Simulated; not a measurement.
# Antifluorite Li2Se

Computed with LDA (plane waves, PAW).

Numerical settings: plane-wave cutoff 500 eV, 10×10×10 k mesh, gaussian smearing 0.02 eV, scalar-relativistic PAW data made under PBE.

Cell: relaxed at this level.

| Property | Result |
|---|---|
| equilibrium volume per atom | 16.68 Å³/atom |
| equilibrium lattice constant a | 5.850 Å |
| band gap | 2.74 eV (on the SCF k mesh) |

Measured, for comparison: equilibrium volume per atom 18.02 Å³/atom, lattice constant a 6.002 Å (temperature not stated, not corrected to a static lattice; as tabulated in Syrotyuk et al. (2015), arXiv:1510.06546). Computed (rounded) less measured: equilibrium volume per atom -7.4 %, lattice constant a -2.5 %.

Spin–orbit coupling is not included.

Cost on a shared machine: roughly 13 core-seconds.
